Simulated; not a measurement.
Base system: Ir in the fcc (Cu type) structure (space group Fm-3m, No. 225; a = 3.8713 Å; relaxed with 0.1 eV smearing). Axes: x, y, z lie along the cube axes.

Structures relaxed with PBE, spin-orbit coupling left out, earlier PAW set.

Base:

Simulated powder pattern, Co Kα, λ = 1.79026 Å (kinematic, ideal powder, no thermal factors, no anomalous dispersion; the 14 strongest lines at most, above 2 %, up to 2θ = 90°):

| 2θ (°) | I/Imax (%) | hkl |
|---|---|---|
| 47.22 | 100 | (111) |
| 55.09 | 49 | (200) |
| 81.69 | 34 | (220) |

It is then changed as follows: uniaxial strain ε_xx = −4.76 %, all other strain components held at zero; the atoms relax in the strained cell.

After the change:

Simulated powder pattern, Co Kα, λ = 1.79026 Å (kinematic, ideal powder, no thermal factors, no anomalous dispersion; the 14 strongest lines at most, above 2 %, up to 2θ = 90°):

| 2θ (°) | d (Å) | I/Imax (%) | hkl |
|---|---|---|---|
| 48.07 | 2.198 | 100 | (111) |
| 55.09 | 1.936 | 34 | (020) |
| 58.10 | 1.843 | 15 | (200) |
| 81.69 | 1.369 | 12 | (022) |
| 84.22 | 1.335 | 22 | (220) |

The indices refer to the base's conventional cell; one index is shown for lines that coincide. The space group is now I4/mmm (No. 139).

Stability against distortions was not tested. The final runs are not spin-polarised.
